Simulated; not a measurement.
## Hypothetical diamond Ta: thickness series

The parent structure is Ta in the diamond structure (space group Fd-3m, No. 227; a hypothetical phase, not in the database extracts checked).

```
CELL_PARAMETERS angstrom
      0.00000     3.05197     3.05197
      3.05197     0.00000     3.05197
      3.05197     3.05197     0.00000
ATOMIC_POSITIONS crystal
  Ta 0.75000 0.75000 0.75000
  Ta 0.50000 0.50000 0.50000
```

Cartesian axes are those of the cell as printed.

Free-standing slabs (2 atom(s) a layer) normal to [110] with 15 Å of vacuum; in-plane cell held at bulk, atoms relaxed. The 4- and 6-layer slabs collapsed to denser packings in the relaxation and are no longer diamond-like.

Computed with PBE, no spin-orbit coupling.

Candidates:
(a) 6 layers
(b) 4 layers
(c) 2 layers

For the base:

- Shortest interatomic distance: 2.643 Å

### Question
Order them by shortest interatomic distance, lowest first.

### Answer
(c) 2 layers (2.470 Å), (a) 6 layers (2.613 Å), (b) 4 layers (2.643 Å)

No phonon test of stability was made. The final runs are not spin-polarised. Ta has a high density of states at the Fermi level and may be magnetic at this level.
